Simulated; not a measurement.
Cubic perovskite LaAlO3 (cubic high-temperature phase): LDA at its full settings (plane-wave cutoff 520 eV, 10×10×10 k mesh, Fermi–Dirac smearing 0.01 eV, scalar-relativistic PAW data made under PBE) and at cheaper ones, in a cell of 5 atoms with Γ-centred meshes.

```tsv
level and setting	lattice constant a (Å)	bulk modulus B0 (GPa)
LDA	3.738	223
LDA (Γ point alone)	3.917	181
LDA (2×2×2 k mesh)	3.746	222
LDA (4×4×4 k mesh)	3.738	223
```

Largest shifts from the full settings: lattice constant a +4.79 % (LDA (Γ point alone)); bulk modulus -18.8 % (LDA (Γ point alone)), against a difference of +3.7 % of the full result from the reference 215 ± 4 GPa (measured, room temperature, no zero-point or thermal correction, cubic phase above 14 GPa, extrapolated to zero pressure; as tabulated in Guennou et al. (2011), arXiv:1105.1276).

The full settings aren't shown to be converged themselves.

Caveats: the relaxation could not lower the start's symmetry, so the cell can be a saddle point above a distorted one (LDA, LDA (Γ point alone), LDA (2×2×2 k mesh), LDA (4×4×4 k mesh)). The program's density-functional and Hartree–Fock values are scalar-relativistic unless marked +SOC, with PAW data made under PBE.

Run with cheap settings on purpose, which may leave them unconverged: LDA (2×2×2 k mesh), LDA (4×4×4 k mesh), LDA (Γ point alone).

The program is a quantum-chemistry and plane-wave code.
